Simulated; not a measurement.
Worked example: self-consistent single point of FeRh (P4mm, 2 atoms in the cell) in the unnamed code.

Level of theory: LDA (PW92), default PAW files made with PBE (plane waves; the unnamed code).

```
FeRh
1.0
    3.00705     0.00000     0.00000
    0.00000     3.00705     0.00000
    0.00000     0.00000     3.00705
Fe Rh
1 1
Direct
  0.00000   0.00000   0.01663
  0.50000   0.50000   0.50000
```
Moments meant for the start (each program seeds them in its own way; μB, in the order of the atoms Fe Rh): 4.0 1.0.

Reference input (self-consistent single point, DFT, LDA (PW92), plane waves, default PAW files made with PBE): basis.ecutwfc = 420 eV; kpoints.mp_grid.grid = 11 11 11; hamiltonian.xc = lda; hamiltonian.pseudopotentials = {kind: paw} (the program's default PAW files); magnetization.spin_polarized = true; scf.occupations.method = gaussian; scf.occupations.width = 0.1 eV. This run's input differs from it in these lines:

Unnamed-code input:
```diff
@@ -12,3 +12,3 @@
 kpoints:
-  mp_grid: { grid: [11, 11, 11] }
+  mp_grid: { grid: [8, 8, 8] }
 hamiltonian:
@@ -19,3 +19,3 @@
 scf:
-  occupations: { method: gaussian, width: 0.1 }
+  occupations: { method: gaussian, width: 0.3 }
 output:
```

Log, with long lists cut:

```
SCF iter   1: F=—  HF=-10699.214259 eV  |F-HF|=—  |Δ(HF+E_count)|=         —  Δρ=7.00e-2 (↑7.00e-2 ↓6.27e-2)  dr2=3.08e0  dr2_m=4.02e-1  M=4.092 μB ∫|m|=4.102 μB  β_m=0.30  ethr=3.10e-3  ⟨swp⟩=4.4  Hψ=12463  notcnv=0
Mixer restart at iter 1: flushing history
all-band conjugate gradients solve this SCF's bands
preconditioner: auto → none
   [... lines left out ...]
SCF iter  10: F=—  HF=-10698.308773 eV  |F-HF|=—  |Δ(HF+E_count)|=   2.43e-7  Δρ=1.19e-5 (↑4.09e-6 ↓1.19e-5)  dr2=6.38e-8  dr2_m=9.53e-9  M=4.115 μB ∫|m|=4.167 μB  β_m=0.85  ethr=3.68e-10  ⟨swp⟩=2.0  Hψ=5749  notcnv=0  defer=69
SCF iter  11: F=-10698.308773 eV  HF=-10698.308773 eV  |F-HF|=3.36e-8  |Δ(HF+E_count)|=   1.40e-8  Δρ=7.92e-6 (↑2.45e-6 ↓7.92e-6)  dr2=3.65e-8  dr2_m=2.58e-9  M=4.115 μB ∫|m|=4.167 μB  ethr=1.93e-10  ⟨swp⟩=4.2  Hψ=10715  notcnv=0
SCF 1 converged in 11 iterations: F = -10698.308773 eV  dr2 = 3.65e-8
Magnetization: 4.1147 μB (18.5574 up, 14.4426 down)
Absolute magnetization: 4.1673 μB (∫|ρ↑−ρ↓|, with the PAW one-centre terms)
Spin contamination: 0.0486 ħ² per cell (⟨S²⟩ above its minimum at these occupations)
Per-site moments (μB) at R_I (Å): [(3.1007252454741696, 1.062450335695194), (0.9663988453499921, 1.062450335695194)]
Free energy (F): -10698.308773 eV
Internal energy: -10698.210832 eV  (E = F + TS)
E sigma→0 (E₀):  -10698.259803 eV
Entropy (-TS):   -0.097941 eV (-48.971 meV/atom)
Fermi energy:    18.734999 eV
--- Forces (eV/Å), atoms counted from 1 ---
  atom   1  Fe    -0.00000000     0.00000000    -0.19969713
  atom   2  Rh     0.00000000     0.00000000     0.19971554
--- Stress (GPa, compression-positive) ---
      -14.910642       0.000000       0.000000
        0.000000     -14.910642       0.000000
        0.000000       0.000000     -15.021201
  P = ⅓ Tr σ = -14.9475 GPa (-149.475 kbar)
  The stress holds the Pulay correction. Without it, at fixed plane waves, as pw.x and ABINIT print it: P = -15.0514 GPa
```

The run converged in 11 iterations. Against the reference run the free energy drops by 22.1 meV/atom, the pressure hardly changes (-14.85 to -14.95 GPa), the largest force goes from 0.176 to 0.200 eV/Å and the size of the net moment goes from 2.10 to 2.06 μB/atom.

The starting cell comes from a database of computed structures (which also holds hypothetical and non-ambient phases and stackings), without a prior relaxation at this level. Its lattice was rescaled by up to half a per cent. One atom was moved a little off its site on purpose. The run is ferromagnetic, with the Fe and Rh moments parallel. FeRh's low-temperature order is antiferromagnetic, with opposite moments on neighbouring Fe atoms, which this two-atom cell can't hold. With a pressure of about -15 GPa the cell is away from its equilibrium volume at this level. The unnamed code's pressure includes its estimate of the finite-basis (Pulay) stress.
